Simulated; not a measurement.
Rb: response to strain

The reference is Rb in the bcc (W type) structure (space group Im-3m, No. 229; relaxed with 0.1 eV smearing).

```
CELL_PARAMETERS angstrom
     -2.78564     2.78564     2.78564
      2.78564    -2.78564     2.78564
      2.78564     2.78564    -2.78564
ATOMIC_POSITIONS crystal
  Rb 0.00000 0.00000 0.00000
```

Cartesian axes are those of the cell as printed.

Strains are applied to the cell and any free atomic positions relax.

The values are results of an electronic-structure code, PBEsol, PAW, cutoff 420 eV, without spin-orbit coupling, not measurements.

Notes on the quantities. energy relative to the base: free energy F.

| variant | energy relative to the base | volume per atom |
|---|---|---|
| base | 0 meV/atom | 86.46 Å³ |
| tensor shear ε_xy = +1.14 % | +0.3 meV/atom | 86.45 Å³ |
| tensor shear ε_xy = +1.43 % | ___ | 86.45 Å³ |
| tensor shear ε_xy = +0.86 % | +0.2 meV/atom | 86.46 Å³ |
| tensor shear ε_xy = +0.57 % | +0.1 meV/atom | 86.46 Å³ |
| tensor shear ε_xy = +1.71 % | +0.7 meV/atom | 86.44 Å³ |
| tensor shear ε_xy = +0.29 % | 0.0 meV/atom | 86.46 Å³ |
| tensor shear ε_xy = +2.00 % | +0.9 meV/atom | 86.43 Å³ |

Q: Some entries are withheld; estimate them.

A: 
- tensor shear ε_xy = +1.43 %, energy relative to the base: +0.5 meV/atom

Whether these cells are dynamically stable was not tested. All final runs are without spin polarisation.
